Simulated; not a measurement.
We look at the energy of one form of ScOF over another. The value is E(A) − E(B), in meV per atom.

A: ScOF (Pca2₁), 12 atoms in the cell; this is a structure built by hand that this text hasn't matched to a measured one, k-point mesh 8×8×6 on the run's own vectors.
```xyz
12
Lattice="0.0000 4.9319 0.0000 0.0000 0.0000 5.3149 5.8292 0.0000 0.0000" Properties=species:S:1:pos:R:3 pbc="T T T"
Sc     0.4804     1.0389     1.0877
Sc     5.3488     3.8930     3.7451
Sc     2.4342     1.0389     3.7451
Sc     3.3950     3.8930     1.0877
O      2.0784     0.1459     1.9881
O      3.7508     4.7860     4.6455
O      0.8362     0.1459     4.6455
O      4.9930     4.7860     1.9881
F      3.6705     2.5653     2.8396
F      2.1586     2.3666     5.4971
F      5.0732     2.5653     5.4971
F      0.7560     2.3666     2.8396
```

B: ScOF (Pbcm), 12 atoms in the cell; this is a structure built by hand that this text hasn't matched to a measured one, k-point mesh 8×8×6 on the run's own vectors.
```
CELL_PARAMETERS angstrom
      0.00000     5.02317     0.00000
      0.00000     0.00000     5.34450
      5.25418     0.00000     0.00000
ATOMIC_POSITIONS crystal
  Sc 0.31273 0.28766 0.01897
  Sc 0.68727 0.78766 0.98103
  Sc 0.31273 0.78766 0.48103
  Sc 0.68727 0.28766 0.51897
  F  0.06022 0.28767 0.35369
  F  0.93978 0.78767 0.64631
  F  0.06022 0.78767 0.14631
  F  0.93978 0.28767 0.85369
  O  0.46649 0.53766 0.75000
  O  0.53351 0.03766 0.25000
  O  0.46649 0.03766 0.75000
  O  0.53351 0.53766 0.25000
```

Computed with an electronic-structure code (plane waves, PAW), the program's default PAW set, cutoff 420 eV, 500 eV for r2SCAN. The structures are at rest with PBE; other levels are single points on them. HSE06 runs on coarser k-point meshes, mended by the PBE difference between the two meshes. Neutral cells; Fermi-Dirac smearing of at most 0.05 eV in the solids, energies taken to zero width. The lattices are those relaxed with PBE, so at other levels the solids can be strained, which adds to the spread. A dispersion term (D3(BJ), or D4 for r2SCAN) was computed beside these levels and is taken off wherever the name lacks it. Nuclei at rest; no vibrational terms. No structure search was made; lower ones may exist.

### Question
What is the computed value (r2SCAN)?

### Answer
46 meV/atom for A less B, so ScOF (Pbcm) (B) lies lower.

### Question
How does the value move with the functional?

### Answer
| Level | value (meV/atom) | less r2SCAN |
|---|---|---|
| HSE06 | 38 | -8 |

The levels span 8 meV/atom, from HSE06 (38) to r2SCAN (46).

The program is a first-principles code.
